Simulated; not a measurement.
Start of a relaxation of (SrTiO3)4/(NaTaO3)4 cubic perovskite (001) superlattice on SrTiO3 (NaTaO3 held in this type, which need not be the stable form; untilted, as the cell's symmetry holds it, where a distortion can lie lower):

```yaml
crystal:
  lattice:
    - [3.93647, 0.00000, 0.00000]
    - [0.00000, 3.93647, 0.00000]
    - [0.00000, 0.00000, 31.76355]
  atoms:
    - { symbol: Sr, position: [0.00000, 0.00000, 0.00000] }
    - { symbol: O, position: [0.50000, 0.50000, 0.00000] }
    - { symbol: Ti, position: [0.50000, 0.50000, 0.06197] }
    - { symbol: O, position: [0.50000, 0.00000, 0.06197] }
    - { symbol: O, position: [0.00000, 0.50000, 0.06197] }
    - { symbol: Sr, position: [0.00000, 0.00000, 0.12393] }
    - { symbol: O, position: [0.50000, 0.50000, 0.12393] }
    - { symbol: Ti, position: [0.50000, 0.50000, 0.18590] }
    - { symbol: O, position: [0.50000, 0.00000, 0.18590] }
    - { symbol: O, position: [0.00000, 0.50000, 0.18590] }
    - { symbol: Sr, position: [0.00000, 0.00000, 0.24786] }
    - { symbol: O, position: [0.50000, 0.50000, 0.24786] }
    - { symbol: Ti, position: [0.50000, 0.50000, 0.30983] }
    - { symbol: O, position: [0.50000, 0.00000, 0.30983] }
    - { symbol: O, position: [0.00000, 0.50000, 0.30983] }
    - { symbol: Sr, position: [0.00000, 0.00000, 0.37179] }
    - { symbol: O, position: [0.50000, 0.50000, 0.37179] }
    - { symbol: Ti, position: [0.50000, 0.50000, 0.43376] }
    - { symbol: O, position: [0.50000, 0.00000, 0.43376] }
    - { symbol: O, position: [0.00000, 0.50000, 0.43376] }
    - { symbol: Na, position: [0.00000, 0.00000, 0.49626] }
    - { symbol: O, position: [0.50000, 0.50000, 0.49626] }
    - { symbol: Ta, position: [0.50000, 0.50000, 0.55929] }
    - { symbol: O, position: [0.50000, 0.00000, 0.55929] }
    - { symbol: O, position: [0.00000, 0.50000, 0.55929] }
    - { symbol: Na, position: [0.00000, 0.00000, 0.62233] }
    - { symbol: O, position: [0.50000, 0.50000, 0.62233] }
    - { symbol: Ta, position: [0.50000, 0.50000, 0.68536] }
    - { symbol: O, position: [0.50000, 0.00000, 0.68536] }
    - { symbol: O, position: [0.00000, 0.50000, 0.68536] }
    - { symbol: Na, position: [0.00000, 0.00000, 0.74840] }
    - { symbol: O, position: [0.50000, 0.50000, 0.74840] }
    - { symbol: Ta, position: [0.50000, 0.50000, 0.81143] }
    - { symbol: O, position: [0.50000, 0.00000, 0.81143] }
    - { symbol: O, position: [0.00000, 0.50000, 0.81143] }
    - { symbol: Na, position: [0.00000, 0.00000, 0.87447] }
    - { symbol: O, position: [0.50000, 0.50000, 0.87447] }
    - { symbol: Ta, position: [0.50000, 0.50000, 0.93750] }
    - { symbol: O, position: [0.50000, 0.00000, 0.93750] }
    - { symbol: O, position: [0.00000, 0.50000, 0.93750] }
```

Calculation: PBE (plane waves to 420 eV, PAW). Scalar-relativistic, without spin–orbit coupling; the runs are not spin-polarised. Its k-point mesh 9×9×1, Fermi–Dirac width 0.05 eV.

Held fixed: cell quantities a, b, angles; free forces relaxed under 0.02 eV/Å.

Question: What does it relax into, and how much energy is released?

Answer: The energy falls by 1.309 eV, and the end has space group P4mm, which the start had and the run cannot lower.

```yaml
crystal:
  lattice:
    - [3.93647, 0.00000, 0.00000]
    - [0.00000, 3.93647, 0.00000]
    - [0.00000, 0.00000, 31.91359]
  atoms:
    - { symbol: Sr, position: [0.00000, 0.00000, 0.00441] }
    - { symbol: O, position: [0.50000, 0.50000, 0.00042] }
    - { symbol: Ti, position: [0.50000, 0.50000, 0.06437] }
    - { symbol: O, position: [0.50000, 0.00000, 0.06244] }
    - { symbol: O, position: [0.00000, 0.50000, 0.06244] }
    - { symbol: Sr, position: [0.00000, 0.00000, 0.12650] }
    - { symbol: O, position: [0.50000, 0.50000, 0.12412] }
    - { symbol: Ti, position: [0.50000, 0.50000, 0.18830] }
    - { symbol: O, position: [0.50000, 0.00000, 0.18603] }
    - { symbol: O, position: [0.00000, 0.50000, 0.18603] }
    - { symbol: Sr, position: [0.00000, 0.00000, 0.25002] }
    - { symbol: O, position: [0.50000, 0.50000, 0.24785] }
    - { symbol: Ti, position: [0.50000, 0.50000, 0.31189] }
    - { symbol: O, position: [0.50000, 0.00000, 0.30962] }
    - { symbol: O, position: [0.00000, 0.50000, 0.30962] }
    - { symbol: Sr, position: [0.00000, 0.00000, 0.37423] }
    - { symbol: O, position: [0.50000, 0.50000, 0.37157] }
    - { symbol: Ti, position: [0.50000, 0.50000, 0.43459] }
    - { symbol: O, position: [0.50000, 0.00000, 0.43245] }
    - { symbol: O, position: [0.00000, 0.50000, 0.43245] }
    - { symbol: Na, position: [0.00000, 0.00000, 0.48694] }
    - { symbol: O, position: [0.50000, 0.50000, 0.49669] }
    - { symbol: Ta, position: [0.50000, 0.50000, 0.55638] }
    - { symbol: O, position: [0.50000, 0.00000, 0.56134] }
    - { symbol: O, position: [0.00000, 0.50000, 0.56134] }
    - { symbol: Na, position: [0.00000, 0.00000, 0.61569] }
    - { symbol: O, position: [0.50000, 0.50000, 0.62307] }
    - { symbol: Ta, position: [0.50000, 0.50000, 0.68257] }
    - { symbol: O, position: [0.50000, 0.00000, 0.68750] }
    - { symbol: O, position: [0.00000, 0.50000, 0.68750] }
    - { symbol: Na, position: [0.00000, 0.00000, 0.74208] }
    - { symbol: O, position: [0.50000, 0.50000, 0.74937] }
    - { symbol: Ta, position: [0.50000, 0.50000, 0.80890] }
    - { symbol: O, position: [0.50000, 0.00000, 0.81373] }
    - { symbol: O, position: [0.00000, 0.50000, 0.81373] }
    - { symbol: Na, position: [0.00000, 0.00000, 0.86725] }
    - { symbol: O, position: [0.50000, 0.50000, 0.87565] }
    - { symbol: Ta, position: [0.50000, 0.50000, 0.93566] }
    - { symbol: O, position: [0.50000, 0.00000, 0.94018] }
    - { symbol: O, position: [0.00000, 0.50000, 0.94018] }
```
